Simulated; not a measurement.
Cell and atoms of amorphous Al28O42Co: The frame is taken from the quench, at a set temperature of 300 K (mean kinetic temperature of the stretch 324 K), run with the CHGNet potential and a short-range wall. O atoms were pushed apart under 1.9 Å during the dynamics, to hinder bonds among them. The volume is set by the preparation, not predicted. It is a model cell: composition and starting density were chosen by hand, and all elements were melted together. The stretch lasted under a few ps.

```
Al28CoO42
1.0
    9.18425     0.00000     0.00000
    0.00000     9.18425     0.00000
    0.00000     0.00000     9.18425
Al O Co
28 42 1
Direct
  0.06626   0.34576   0.54859
  0.26865   0.65104   0.98330
  0.52219   0.60023   0.20559
  0.97695   0.25772   0.17505
  0.48987   0.32725   0.40819
  0.78202   0.88278   0.57752
  0.75075   0.81369   0.29888
  0.57490   0.66436   0.50333
  0.22704   0.78605   0.55728
  0.72810   0.26656   0.99912
  0.91526   0.10400   0.76724
  0.97446   0.73589   0.80475
  0.80156   0.15992   0.40662
  0.21344   0.45510   0.25534
  0.37519   0.50637   0.67731
  0.34378   0.20054   0.10008
  0.94775   0.61551   0.45840
  0.12668   0.38801   0.88577
  0.24487   0.10710   0.76208
  0.07420   0.94932   0.04094
  0.35192   0.86032   0.23288
  0.60546   0.09317   0.19858
  0.59029   0.23233   0.69403
  0.82114   0.44608   0.74313
  0.84494   0.58170   0.06595
  0.75214   0.91129   0.96667
  0.60369   0.63441   0.85873
  0.48744   0.90560   0.73357
  0.60867   0.58129   0.68069
  0.76366   0.70688   0.46926
  0.90153   0.47151   0.57523
  0.24470   0.87433   0.38833
  0.11737   0.51218   0.40940
  0.08185   0.04381   0.86893
  0.85576   0.38774   0.06082
  0.58463   0.86008   0.57657
  0.40134   0.58677   0.86016
  0.93330   0.82220   0.00431
  0.52426   0.76851   0.29567
  0.36687   0.65056   0.54304
  0.12509   0.37713   0.10340
  0.76721   0.13159   0.62587
  0.64208   0.60605   0.05750
  0.60800   0.17655   0.37294
  0.39778   0.03242   0.16703
  0.82996   0.60586   0.85266
  0.08358   0.09155   0.17706
  0.54238   0.23582   0.07174
  0.10020   0.59512   0.90562
  0.18866   0.42446   0.69292
  0.79288   0.17872   0.19496
  0.59182   0.83948   0.88269
  0.66893   0.35266   0.83185
  0.96431   0.31093   0.80080
  0.88200   0.65968   0.24570
  0.04154   0.72733   0.59577
  0.83220   0.95454   0.40565
  0.24065   0.82748   0.06077
  0.57371   0.50055   0.36931
  0.68977   0.92050   0.15279
  0.46731   0.34167   0.59766
  0.79293   0.10248   0.92544
  0.27227   0.25152   0.91720
  0.97856   0.24868   0.39054
  0.33417   0.57497   0.15720
  0.14417   0.16044   0.59244
  0.29697   0.89166   0.71113
  0.47058   0.09008   0.74767
  0.32833   0.30451   0.29219
  0.86369   0.88373   0.75057
  0.13554   0.05906   0.38994
```

All values below come from PBE, scalar-relativistic without spin-orbit coupling (plane waves to 420 eV, PAW). Sampling: the zone centre alone; Fermi-Dirac width 0.01 eV; collinear spin, started from moments on atoms; no Hubbard U, moments started parallel, and no other order was tried (at the end a net moment of 3.0 μB).

Question: What static pressure (without the ions' kinetic part) does the frame have on this sampling and cutoff?

Answer: 0.53 GPa

Question: Which atoms bear the largest forces, and how large is the r.m.s. force component?

Answer: Al10 (2.35 eV/Å along [-0.89, -0.21, 0.40]), O35 (2.31 eV/Å along [0.52, 0.80, 0.30]), O44 (2.22 eV/Å along [-0.55, 0.17, 0.81]), O68 (2.22 eV/Å along [-0.15, 0.98, 0.15]), Al23 (1.97 eV/Å along [0.15, -0.79, 0.60]), Al27 (1.91 eV/Å along [-0.30, 0.22, 0.93]), O45 (1.87 eV/Å along [0.86, -0.15, 0.48]), O47 (1.82 eV/Å along [0.22, -0.56, -0.80]). The r.m.s. component is 0.72 eV/Å.
